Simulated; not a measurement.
Subject: the formation energy of Sc4N3O (Pm-3m) from the elements. Reaction: 4 Sc (hcp) + 1/2 O2 (gas) + 3/2 N2 (gas) → Sc4N3O (Pm-3m). A negative value means that the right-hand side lies lower. The value is per atom of the solid.

Sc4N3O (Pm-3m), 8 atoms in the cell; this is a structure built by hand that this text hasn't matched to a measured one; metallic (partly filled levels) with PBE, k-point mesh 8×8×8 on the run's own vectors.
```yaml
crystal:
  lattice:
    - [4.49459, 0.00000, 0.00000]
    - [0.00000, 4.49459, 0.00000]
    - [0.00000, 0.00000, 4.49459]
  atoms:
    - { symbol: Sc, position: [0.00000, 0.50000, 0.50000] }
    - { symbol: Sc, position: [0.00000, 0.00000, 0.00000] }
    - { symbol: Sc, position: [0.50000, 0.50000, 0.00000] }
    - { symbol: Sc, position: [0.50000, 0.00000, 0.50000] }
    - { symbol: O, position: [0.50000, 0.50000, 0.50000] }
    - { symbol: N, position: [0.50000, 0.00000, 0.00000] }
    - { symbol: N, position: [0.00000, 0.50000, 0.00000] }
    - { symbol: N, position: [0.00000, 0.00000, 0.50000] }
```

Sc (hcp, P6₃/mmc), 2 atoms in the cell, k-point mesh 24×24×12 on the run's own vectors. Conventional cell: a = b = 3.3178 Å, c = 5.1848 Å, α = β = 90.00°, γ = 120.00°.

An isolated O2 molecule (triplet) in a box of 11 × 11 × 13 Å.

An isolated N2 molecule (singlet) in a box of 11 × 11 × 13 Å.

Plane-wave PAW calculations with the program, its PAW set soft_1, cutoff 500 eV. The structures are at rest with PBE; other levels are single points on them. Neutral cells; Fermi-Dirac smearing of at most 0.10 eV in the solids, energies taken to zero width. The lattices are those relaxed with PBE, so at other levels the solids can be strained. A dispersion term (D3(BJ), or D4 for r2SCAN) was computed beside these levels and is taken off wherever the name lacks it. Space groups of crystals are read within 0.01 Å. No zero-point or thermal terms. The structures are the rest points that the relaxations reached, not proven lowest.

### Question
Give the value at the level r2SCAN.

### Answer
-2.51 eV/atom, for 4 Sc (hcp) + 1/2 O2 (gas) + 3/2 N2 (gas) → Sc4N3O (Pm-3m).
